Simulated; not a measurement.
Take PbTiO$_{3}$ (space group P4mm, No. 99; a = 3.860 Å, c = 4.260 Å) as the base.

It is then changed as follows: the cell is scaled by 1.0193 in all directions, atoms relaxed at fixed cell.

Levels (PAW): PBEsol (420 eV, spin-orbit coupling left out); r2SCAN (500 eV, scalar-relativistic without spin-orbit coupling).

The geometry is relaxed with PBEsol.

| Property | Value |
|---|---|
| PBEsol lowest conduction level above the VBM at special points | Z 1.79 eV; Γ 1.79 eV; R 2.96 eV; M 3.04 eV |
| PBEsol pressure | -5.43 GPa |
| PBEsol smallest direct gap | 2.44 eV |

Problem. What does r2SCAN give at this geometry for the lowest conduction level above the VBM at special points, pressure and smallest direct gap?

Solution. The lowest conduction level above the VBM at special points becomes Z 2.15 eV; Γ 2.15 eV; R 3.29 eV; M 3.42 eV (PBEsol: Z 1.79 eV; Γ 1.79 eV; R 2.96 eV; M 3.04 eV); the pressure goes up by 1.39 GPa (-5.43 GPa → -4.04 GPa); the smallest direct gap grows by 0.36 eV to 2.80 eV.

Single points use the geometry relaxed with PBEsol. Their cutoffs differ, which shifts pressures a little. Spin-orbit coupling, missing from the scalar runs, can matter with Pb. The cells carry an imposed strain or load. Stability against distortions was not tested. All final runs are without spin polarisation.
